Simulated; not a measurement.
A 63-atom cell of In vacancy + Te on the P site in zinc-blende InP, charge 0, off equilibrium (a step of a relaxation). Computed with PBE, PAW (plane waves to 420 eV). 2×2×2 shifted k-points, no spin polarisation. The relaxation began from the geometry relaxed at the charge before, with small random moves.

```
63
Lattice="11.920 0.000 0.000 0.000 0.000 -11.920 0.000 11.920 0.000" Properties=species:S:1:pos:R:3 pbc="T T T"
In    -0.062     2.918    -2.911
In     2.908     2.923     0.058
In     3.021     0.038    -3.017
P      1.483     4.450    -1.482
P      1.470     1.514    -4.483
P      4.474     1.505    -1.472
P      4.467     4.472    -4.473
In     0.007     5.943    -0.001
In    -0.056     8.855    -3.014
In     3.004     8.876     0.050
In     2.966     5.937    -2.972
Te     1.207    10.696    -1.219
P      1.492     7.440    -4.474
P      4.479     7.435    -1.491
P      4.478    10.418    -4.478
In     0.002     0.001    -5.973
In     0.056     2.911    -9.009
In     2.978     2.987    -5.972
In     2.905     0.064    -8.996
P      1.475     4.459    -7.462
P      1.375     1.341   -10.533
P      4.462     1.485    -7.465
P      4.466     4.459   -10.434
In    -0.005     5.945    -5.977
In    -0.067     9.005    -8.997
In     2.961     8.947    -5.978
In     2.972     5.945    -8.940
P      1.486    10.435    -7.476
P      1.471     7.436   -10.403
P      4.471     7.455    -7.452
P      4.474    10.452   -10.410
In     5.969    -0.002     0.000
In     5.970     2.986    -2.970
In     9.010     2.914    -0.047
In     8.997     0.071    -2.916
P      7.458     4.454    -1.479
P      7.463     1.488    -4.461
P     10.532     1.374    -1.375
P     10.435     4.455    -4.463
In     5.979     5.943     0.002
In     5.981     8.951    -2.968
In     9.000     9.010     0.068
In     8.938     5.944    -2.977
P      7.469    10.433    -1.487
P      7.450     7.456    -4.468
P     10.404     7.439    -1.465
P     10.401    10.453    -4.476
In     5.973     0.007    -5.976
In     5.964     2.962    -8.950
In     8.950     2.971    -5.963
In     9.003    -0.051    -9.007
P      7.452     4.467    -7.457
P      7.470     1.492   -10.429
P     10.426     1.490    -7.468
P     10.435     4.454   -10.432
In     5.962     5.958    -5.967
In     5.971     8.948    -8.932
In     8.942     8.947    -5.968
In     8.950     5.954    -8.954
P      7.465    10.435    -7.463
P      7.457     7.458   -10.427
P     10.427     7.455    -7.459
P     10.557    10.533   -10.570
```

Task: Which atoms (counted from 1) feel the largest forces, and how much energy is released by the end of this relaxation?

Result: 
```csv
atom,Fx,Fy,Fz,size (eV/Å)
P21,-0.16,0.26,-0.18,0.35
P63,-0.03,0.27,0.20,0.34
In19,0.21,-0.23,0.11,0.33
In42,-0.16,-0.13,-0.20,0.29
In9,-0.13,0.21,-0.14,0.29
```
Relaxation lowers the energy by 0.046 eV.
